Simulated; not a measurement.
Start of a relaxation of fcc Pb (1 1 0) on diamond (1 1 0) (film strained to the substrate, started from cuts of the bulks and a machine-learned relaxation; slabs C48 and Pb6, which can lie off the formulas), prepared with a machine-learned potential:

```xyz
54
Lattice="5.0509 0.0000 -0.0001 0.0000 3.5715 -0.0002 1.6829 1.1889 26.8527" Properties=species:S:1:pos:R:3 pbc="T T T"
C      0.6325     1.7796     2.2503
C      3.1549     1.7795     2.2523
C      1.8931     0.8934     2.2514
C      4.4197     0.9000     2.2580
C      1.8908     3.4726     1.1046
C      4.4191     3.4862     1.0918
C      3.1457     2.7574     1.1052
C      0.6408     2.7590     1.1047
C      3.1569     1.7862     4.8067
C      0.6312     1.7862     4.8066
C      4.4196     0.8910     4.8058
C      1.8941     0.8914     4.8067
C      4.4197     3.5755     3.5402
C      1.8938     3.5754     3.5437
C      0.6318     2.6724     3.5434
C      3.1563     2.6726     3.5437
C      0.6311     1.7858     7.3297
C      3.1567     1.7858     7.3296
C      1.8939     0.8927     7.3297
C      4.4194     0.8927     7.3296
C      1.8940     3.5710     6.0678
C      4.4195     3.5710     6.0676
C      3.1568     2.6788     6.0678
C      0.6312     2.6788     6.0679
C      3.1567     1.7855     9.8541
C      0.6311     1.7855     9.8543
C      4.4194     0.8933     9.8543
C      1.8939     0.8934     9.8542
C      4.4194     3.5715     8.5923
C      1.8939     3.5714     8.5923
C      0.6311     2.6784     8.5924
C      3.1567     2.6784     8.5924
C      5.6831     1.7924    12.3787
C      3.1569     1.7938    12.3785
C      1.8944     0.8887    12.3798
C      4.4202     0.8891    12.3809
C      1.8940     3.5735    11.1157
C      4.4197     3.5735    11.1161
C      3.1569     2.6787    11.1149
C      5.6823     2.6784    11.1154
C      3.1556     1.7091    14.8202
C      5.6879     1.7021    14.8186
C      4.4252     0.9790    14.8309
C      1.8919     0.9837    14.8277
C      4.4220     3.5674    13.6693
C      1.8943     3.5703    13.6718
C      5.6838     2.6839    13.6746
C      3.1575     2.6860    13.6710
Pb     5.8896     2.0807    18.7503
Pb     3.3491     3.8239    17.0735
Pb     5.8922     2.0819    22.2765
Pb     3.3667     3.8682    20.5050
Pb     5.8969     2.1080    25.6763
Pb     3.3673     3.8693    24.0383
```

All values below come from PBE (plane waves to 420 eV, PAW). Scalar-relativistic, without spin–orbit coupling; the runs are not spin-polarised. Its k-point mesh 5×7×1, Fermi–Dirac width 0.05 eV.

Held fixed: cell quantities a, b, gamma; free forces relaxed under 0.04 eV/Å.

### Question
What does it relax into, and how much energy is released?

### Answer
The energy falls by 0.999 eV, and the end has space group P1.

```xyz
54
Lattice="5.0508 -0.0003 -0.0378 -0.0002 3.5712 -0.0514 1.4823 0.8039 26.8497" Properties=species:S:1:pos:R:3 pbc="T T T"
C      0.5268     1.5161     2.2420
C      3.0559     1.5160     2.2227
C      1.7911     0.6541     2.2138
C      4.3168     0.6583     2.2506
C      1.7821     3.1726     1.0572
C      4.3073     3.2835     1.0302
C      3.0566     2.4693     1.0026
C      0.5066     2.4698     1.0218
C      3.0728     1.5675     4.7601
C      0.5484     1.5676     4.7792
C      4.3361     0.6758     4.7680
C      1.8106     0.6777     4.7789
C      4.3266     3.3353     3.4719
C      1.8007     3.3309     3.4793
C      0.5412     2.4447     3.5015
C      3.0608     2.4447     3.4825
C      0.5671     1.6050     7.3055
C      3.0922     1.6050     7.2858
C      1.8296     0.7126     7.3080
C      4.3551     0.7123     7.2909
C      1.8200     3.3718     6.0060
C      4.3454     3.3723     5.9906
C      3.0824     2.4799     6.0103
C      0.5577     2.4801     6.0297
C      3.1113     1.6415     9.8096
C      0.5860     1.6410     9.8319
C      4.3744     0.7490     9.8159
C      1.8483     0.7491     9.8344
C      4.3645     3.4087     8.5144
C      1.8389     3.4087     8.5324
C      0.5765     2.5165     8.5561
C      3.1017     2.5161     8.5354
C      5.6559     1.6726    12.3206
C      3.1304     1.6776    12.3286
C      1.8650     0.7871    12.3624
C      4.3961     0.7870    12.3436
C      1.8576     3.4444    11.0587
C      4.3839     3.4442    11.0401
C      3.1208     2.5525    11.0582
C      5.6463     2.5546    11.0473
C      3.1492     1.6984    14.7708
C      5.6745     1.5835    14.7432
C      4.3995     0.8835    14.8225
C      1.8997     0.8838    14.8410
C      4.4011     3.4662    13.5774
C      1.8793     3.4665    13.5961
C      5.6659     2.6052    13.6121
C      3.1400     2.6085    13.5747
Pb     5.7113     2.4581    18.9301
Pb     3.1655     3.2327    16.6351
Pb     5.7390     2.4791    22.3126
Pb     3.1978     4.2650    20.4079
Pb     5.7738     1.9952    26.0216
Pb     3.2261     4.3374    23.8031
```
